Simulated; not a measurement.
**KBr: thickness series**

The reference is KBr in the rock salt structure (space group Fm-3m, No. 225; a = 6.550 Å). Axes: x, y, z lie along the cube axes.

Free-standing slabs (2 atom(s) a layer) normal to the z axis with 15 Å of vacuum; in-plane cell held at bulk.

Level of theory: Kohn–Sham DFT with the PBEsol functional, run with PAW and 420 eV plane waves, no spin-orbit coupling.

```csv
variant,gap character,band gap,thickness between the outermost nuclei
base,–,4.34 eV,–
1 layer,"indirect, M → Γ",4.38 eV,–
2 layers,direct at Γ,4.47 eV,3.33 Å
3 layers,direct at Γ,4.41 eV,6.57 Å
4 layers,direct at Γ,4.40 eV,9.86 Å
5 layers,direct at Γ,4.39 eV,13.13 Å
6 layers,direct at Γ,4.38 eV,16.41 Å
7 layers,direct at Γ,4.37 eV,19.68 Å
```

Stability against distortions was not tested. Labels are those of the standard path for the cell's own space group.
